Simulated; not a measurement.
A periodic model of liquid or glassy (it is in mid-quench) Al42O63: The frame is taken from the quench, at a set temperature of 2175 K (mean kinetic temperature of the ramp that ends there 2212 K), run with the CHGNet potential and a short-range wall. O atoms were pushed apart under 1.9 Å during the dynamics, to hinder bonds among them. The volume is set by the preparation, not predicted. It is a model cell: composition and starting density were chosen by hand, and all elements were melted together. The stretch lasted under a few ps.

```yaml
crystal:
  lattice:
    - [10.37252, 0.00000, 0.00000]
    - [0.00000, 10.37252, 0.00000]
    - [0.00000, 0.00000, 10.37252]
  atoms:
    - { symbol: Al, position: [0.68530, 0.23371, 0.25319] }
    - { symbol: Al, position: [0.51224, 0.87700, 0.67586] }
    - { symbol: Al, position: [0.64685, 0.34895, 0.47247] }
    - { symbol: Al, position: [0.11178, 0.38833, 0.22126] }
    - { symbol: Al, position: [0.01986, 0.43612, 0.49956] }
    - { symbol: Al, position: [0.17872, 0.44068, 0.73437] }
    - { symbol: Al, position: [0.95473, 0.17591, 0.32872] }
    - { symbol: Al, position: [0.05438, 0.07092, 0.59603] }
    - { symbol: Al, position: [0.23672, 0.30988, 0.99306] }
    - { symbol: Al, position: [0.32467, 0.69175, 0.80764] }
    - { symbol: Al, position: [0.29725, 0.24247, 0.50821] }
    - { symbol: Al, position: [0.24497, 0.50262, 0.43907] }
    - { symbol: Al, position: [0.63044, 0.57684, 0.08598] }
    - { symbol: Al, position: [0.58889, 0.12540, 0.57620] }
    - { symbol: Al, position: [0.36305, 0.26476, 0.21973] }
    - { symbol: Al, position: [0.53158, 0.89599, 0.09471] }
    - { symbol: Al, position: [0.78271, 0.07217, 0.07819] }
    - { symbol: Al, position: [0.23602, 0.95490, 0.78172] }
    - { symbol: Al, position: [0.20555, 0.83723, 0.52924] }
    - { symbol: Al, position: [0.36292, 0.53194, 0.03909] }
    - { symbol: Al, position: [0.73423, 0.80356, 0.77492] }
    - { symbol: Al, position: [0.17372, 0.05948, 0.28260] }
    - { symbol: Al, position: [0.85577, 0.52123, 0.28583] }
    - { symbol: Al, position: [0.93964, 0.63627, 0.76179] }
    - { symbol: Al, position: [0.87925, 0.37062, 0.97406] }
    - { symbol: Al, position: [0.96776, 0.75073, 0.45179] }
    - { symbol: Al, position: [0.71970, 0.78097, 0.50887] }
    - { symbol: Al, position: [0.27416, 0.00173, 0.05563] }
    - { symbol: Al, position: [0.44686, 0.56162, 0.65961] }
    - { symbol: Al, position: [0.14707, 0.68031, 0.01090] }
    - { symbol: Al, position: [0.49071, 0.86513, 0.37233] }
    - { symbol: Al, position: [0.00869, 0.88763, 0.01794] }
    - { symbol: Al, position: [0.02981, 0.16238, 0.88546] }
    - { symbol: Al, position: [0.65165, 0.08390, 0.84936] }
    - { symbol: Al, position: [0.58413, 0.33034, 0.04524] }
    - { symbol: Al, position: [0.46515, 0.58216, 0.34221] }
    - { symbol: Al, position: [0.44009, 0.24834, 0.75927] }
    - { symbol: Al, position: [0.68293, 0.48649, 0.76908] }
    - { symbol: Al, position: [0.25666, 0.76504, 0.28469] }
    - { symbol: Al, position: [0.86870, 0.68033, 0.02070] }
    - { symbol: Al, position: [0.77337, 0.84443, 0.23656] }
    - { symbol: Al, position: [0.86427, 0.27919, 0.68667] }
    - { symbol: O, position: [0.39362, 0.91310, 0.98435] }
    - { symbol: O, position: [0.33197, 0.11230, 0.34058] }
    - { symbol: O, position: [0.04360, 0.29698, 0.96117] }
    - { symbol: O, position: [0.06633, 0.04757, 0.41971] }
    - { symbol: O, position: [0.60350, 0.93318, 0.54217] }
    - { symbol: O, position: [0.64024, 0.01085, 0.01162] }
    - { symbol: O, position: [0.86340, 0.79240, 0.90437] }
    - { symbol: O, position: [0.89203, 0.59847, 0.43347] }
    - { symbol: O, position: [0.54704, 0.19678, 0.87809] }
    - { symbol: O, position: [0.52717, 0.23326, 0.19467] }
    - { symbol: O, position: [0.43079, 0.24293, 0.59044] }
    - { symbol: O, position: [0.40375, 0.34287, 0.05698] }
    - { symbol: O, position: [0.52865, 0.42876, 0.71861] }
    - { symbol: O, position: [0.29265, 0.34083, 0.81346] }
    - { symbol: O, position: [0.54111, 0.72041, 0.71594] }
    - { symbol: O, position: [0.18380, 0.07678, 0.93119] }
    - { symbol: O, position: [0.12814, 0.81839, 0.89388] }
    - { symbol: O, position: [0.39286, 0.83678, 0.23316] }
    - { symbol: O, position: [0.25491, 0.16570, 0.12356] }
    - { symbol: O, position: [0.86748, 0.93012, 0.14847] }
    - { symbol: O, position: [0.11183, 0.77374, 0.39337] }
    - { symbol: O, position: [0.77685, 0.61236, 0.17723] }
    - { symbol: O, position: [0.30993, 0.35082, 0.36485] }
    - { symbol: O, position: [0.64366, 0.18563, 0.41856] }
    - { symbol: O, position: [0.09219, 0.47352, 0.35098] }
    - { symbol: O, position: [0.28766, 0.58997, 0.66382] }
    - { symbol: O, position: [0.97714, 0.17048, 0.72182] }
    - { symbol: O, position: [0.99109, 0.26816, 0.49243] }
    - { symbol: O, position: [0.46082, 0.05724, 0.71493] }
    - { symbol: O, position: [0.90720, 0.07707, 0.95797] }
    - { symbol: O, position: [0.16331, 0.91890, 0.17975] }
    - { symbol: O, position: [0.99252, 0.45435, 0.69783] }
    - { symbol: O, position: [0.07909, 0.19082, 0.23424] }
    - { symbol: O, position: [0.19295, 0.41530, 0.58454] }
    - { symbol: O, position: [0.60503, 0.70898, 0.39985] }
    - { symbol: O, position: [0.83043, 0.82795, 0.40278] }
    - { symbol: O, position: [0.20444, 0.58369, 0.89018] }
    - { symbol: O, position: [0.04537, 0.66579, 0.59670] }
    - { symbol: O, position: [0.21151, 0.45139, 0.11002] }
    - { symbol: O, position: [0.25467, 0.66535, 0.12434] }
    - { symbol: O, position: [0.45540, 0.49600, 0.48956] }
    - { symbol: O, position: [0.11798, 0.92748, 0.66819] }
    - { symbol: O, position: [0.33525, 0.83940, 0.43338] }
    - { symbol: O, position: [0.83124, 0.81390, 0.64170] }
    - { symbol: O, position: [0.62642, 0.92376, 0.79779] }
    - { symbol: O, position: [0.93939, 0.41721, 0.16210] }
    - { symbol: O, position: [0.21286, 0.16521, 0.63133] }
    - { symbol: O, position: [0.75201, 0.39891, 0.58952] }
    - { symbol: O, position: [0.71617, 0.41015, 0.32381] }
    - { symbol: O, position: [0.91179, 0.54364, 0.94005] }
    - { symbol: O, position: [0.82465, 0.11416, 0.25339] }
    - { symbol: O, position: [0.00594, 0.73547, 0.10371] }
    - { symbol: O, position: [0.61819, 0.74190, 0.09014] }
    - { symbol: O, position: [0.43555, 0.59578, 0.89759] }
    - { symbol: O, position: [0.32568, 0.82933, 0.70790] }
    - { symbol: O, position: [0.80916, 0.33820, 0.84011] }
    - { symbol: O, position: [0.71379, 0.14636, 0.68461] }
    - { symbol: O, position: [0.60031, 0.94154, 0.25848] }
    - { symbol: O, position: [0.63860, 0.46228, 0.97565] }
    - { symbol: O, position: [0.49870, 0.51331, 0.19011] }
    - { symbol: O, position: [0.76335, 0.62876, 0.76445] }
    - { symbol: O, position: [0.30127, 0.62830, 0.36080] }
    - { symbol: O, position: [0.74398, 0.24795, 0.08323] }
```

Level of theory: PBE, scalar-relativistic without spin-orbit coupling (plane waves to 420 eV, PAW). Sampling: the zone centre alone; Fermi-Dirac width 0.1 eV; no spin polarisation.

Task: What static pressure (without the ions' kinetic part) does the frame have on this sampling and cutoff?

Result: 5.45 GPa

Task: Which atoms bear the largest forces, and how large is the r.m.s. force component?

Result: O76 (9.51 eV/Å along [0.01, -0.24, -0.97]), Al35 (6.79 eV/Å along [-0.44, -0.90, -0.03]), Al25 (6.66 eV/Å along [0.45, 0.32, 0.83]), O51 (6.17 eV/Å along [-0.28, 0.84, 0.46]), Al41 (5.89 eV/Å along [-0.83, -0.22, 0.51]), O53 (5.82 eV/Å along [0.98, 0.15, -0.10]), Al6 (5.49 eV/Å along [-0.19, 0.55, 0.81]), Al4 (5.37 eV/Å along [-0.57, -0.59, -0.57]). The r.m.s. component is 1.94 eV/Å.
